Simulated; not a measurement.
A structure of TiSe2 on WTe2 (WTe2 trigonal-prismatic (1H), a metastable form; TiSe2 octahedral (1T); facing Se atop Te, which symmetry holds and which is mostly a maximum against sliding; layers strained to one cell) off equilibrium:

```yaml
crystal:
  lattice:
    - [3.51016, 0.00000, 0.00000]
    - [-1.75508, 3.03989, 0.00000]
    - [0.00000, 0.00000, 27.82000]
  atoms:
    - { symbol: Te, position: [0.66667, 0.33333, 0.32351] }
    - { symbol: W, position: [0.33333, 0.66667, 0.38857] }
    - { symbol: Te, position: [0.66667, 0.33333, 0.45363] }
    - { symbol: Se, position: [0.66667, 0.33333, 0.56506] }
    - { symbol: Ti, position: [0.33333, 0.66667, 0.62078] }
    - { symbol: Se, position: [0.00000, 0.00000, 0.67649] }
```

Computed with PBE+D3(BJ) (plane waves to 420 eV, PAW). Scalar-relativistic, without spin–orbit coupling; the runs are not spin-polarised. Its k-point mesh 15×15×1, Fermi–Dirac width 0.05 eV. A dipole correction is on.

Question: What forces act on the atoms (eV/Å, in the order given)?

Answer: 
```csv
atom,Fx,Fy,Fz
Te1,0.000,0.000,-0.215
W2,0.000,0.000,-0.061
Te3,0.000,0.000,-0.454
Se4,0.000,0.000,0.855
Ti5,0.000,0.000,-0.245
Se6,0.000,0.000,0.120
```
